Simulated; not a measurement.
Consider TiB₂ (space group P6/mmm, No. 191).

```yaml
crystal:
  lattice:
    - [3.01738, 0.00000, 0.00000]
    - [-1.50869, 2.61313, 0.00000]
    - [0.00000, 0.00000, 3.18507]
  atoms:
    - { symbol: Ti, position: [0.00000, 0.00000, 0.00000] }
    - { symbol: B, position: [0.66667, 0.33333, 0.50000] }
    - { symbol: B, position: [0.33333, 0.66667, 0.50000] }
```

Cartesian axes are those of the cell as printed.

All numbers come from plane-wave PAW DFT at the PBEsol level (unnamed code 420 eV), spin-orbit coupling left out.

Before the change:

- Pressure = 0.0 GPa
- Shortest interatomic distance = 3.292 bohr

Now apply this change: compressive biaxial strain of 2.00 % in the plane normal to [001], as in epitaxy on a mismatched substrate; the out-of-plane cell vector and the atoms relax.

Question: Estimate the effect on the pressure.

Answer: The pressure (mean of the normal stresses, compression positive) goes from zero to 10.0 GPa.

A case with no gap was solved on a k-mesh chosen for an insulator, which is coarse for it. Without a gap, meshes like the base's 13×13×10 leave anisotropic stresses uncertain by several tenths of a GPa, and small strain energies with them. Whether these cells are dynamically stable was not tested. All final runs are without spin polarisation.
